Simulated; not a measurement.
## Element substitutions in LiTaO3

Start from LiTaO3 (space group R3c, No. 161; a = 5.191 Å, c = 13.914 Å (hexagonal axes)).

Each row replaces one element on all its sites; cell and atoms are relaxed.

All numbers come from PBE (PAW, no spin-orbit coupling), earlier PAW set.

```csv
variant,shortest interatomic distance,density,space group
base,1.924 Å,7.24 g/cm³,R3c (No. 161)
O → S,2.349 Å,___,R3c (No. 161)
Li → Ho,2.051 Å,___,R-3c (No. 167)
Li → Be,1.569 Å,___,R-3c (No. 167)
```

Q: What belongs in the blanks?

A: 
- O → S, density: 4.88 g/cm³
- Li → Ho, density: 10.28 g/cm³
- Li → Be, density: 7.70 g/cm³

Other magnetic orders, which the real material may have, were not ruled out. Open 4f shells without U are poorly described, and the f state was not checked. No phonon test of stability was made. As relaxed here, LiTaS3, HoTaO3 and TaBeO3 are hypothetical phases, not in the database extracts checked. No Hubbard U is applied, and correlation can decide whether such a compound is a metal.
